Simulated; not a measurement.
Structures of equal composition on the (0001) surface of wurtzite AlN (Al plane on top): 2x2 Mg adatom at H3; 2x2 Mg adatom at T4. The slabs share one bottom face, and each structure is named by its start. These are constructed structures in small cells; real faces may alloy, dewet or reconstruct in larger ones, and not all known structures of the face are among them. Slabs of about 13 Å with all that they carry, Fermi-Dirac smearing of 0.025 eV. Bottom of the slabs: H caps. Relaxed from the named starts with such symmetry as they have, on meshes of like density; energies extrapolated to zero smearing; no spin-orbit coupling, no U. Spin-polarised runs, if any, are marked in brackets, and their order is one that fits the cell; the others ran without spin. Where a second, spin-polarised start was run, the lower counts.

Host crystal: wurtzite AlN, with a band gap (PBE, scalar-relativistic without spin-orbit coupling).

Computed with PBE (plane waves to 420 eV, PAW).

Task: Put the candidates in order of energy per 1x1 cell, lowest first, for PBE.

Result: 2x2 Mg adatom at T4 (0.000 eV [spin, 1.0 μB a cell], no gap over 0.04 eV on the mesh), 2x2 Mg adatom at H3 (0.051 eV [spin, 0.3 μB a cell], no gap over 0.04 eV on the mesh)
